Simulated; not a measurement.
Consider PbS in the rock salt structure (space group Fm-3m, No. 225; a = 5.9030 Å). Axes: x, y, z lie along the cube axes.

The change: tensor shear ε_xy = −0.29 % (engineering shear γ = -0.0058), atoms relaxed at fixed cell.

Levels (PAW): PBEsol (420 eV, spin-orbit coupling left out); HSE06 (420 eV, without spin-orbit coupling).

The geometry is relaxed with PBEsol.

- PBEsol lowest conduction level above the VBM at special points = R 0.17 eV; S 0.20 eV; W 2.07 eV; Γ 5.17 eV

### Question
What does HSE06 give at this geometry for the lowest conduction level above the VBM at special points?

### Answer
The lowest conduction level above the VBM at special points goes from R 0.17 eV; S 0.20 eV; W 2.07 eV; Γ 5.17 eV to R 0.69 eV; S 0.72 eV; W 2.69 eV; Γ 6.03 eV.

Single points use the geometry relaxed with PBEsol. The hybrid gap comes from the SCF mesh plus the semilocal run's edge points and a few special points and is an upper bound. The levels and masses belong to the bands next to the band gap. The cells carry an imposed strain or load. Stability against distortions was not tested. The base started in Pnma and relaxed to Fm-3m at this level. k-point labels follow each cell's own Brillouin zone.
